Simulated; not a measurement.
**A computed series for WC: response to strain**

The reference is WC (space group P-6m2, No. 187; a = 2.913 Å, c = 2.835 Å; relaxed with 0.1 eV smearing). Axes: x lies along a and z along c of the hexagonal cell.

Strains are applied to the cell and any free atomic positions relax.

Method: Kohn–Sham DFT with the r2SCAN functional, run with PAW and 500 eV plane waves, no spin-orbit coupling.

Candidates:
(a) tensor shear ε_xz = +1.43 %
(b) tensor shear ε_xz = +1.71 %
(c) tensor shear ε_xz = +0.86 %
(d) tensor shear ε_xz = +0.29 %

Notes on the quantities. energy relative to the base: free energy F.

Order them by energy relative to the base, highest first.

(b) tensor shear ε_xz = +1.71 % (+12 meV/atom), (a) tensor shear ε_xz = +1.43 % (+8.4 meV/atom), (c) tensor shear ε_xz = +0.86 % (+3.0 meV/atom), (d) tensor shear ε_xz = +0.29 % (+0.3 meV/atom)

Stability against distortions was not tested. All final runs are without spin polarisation.
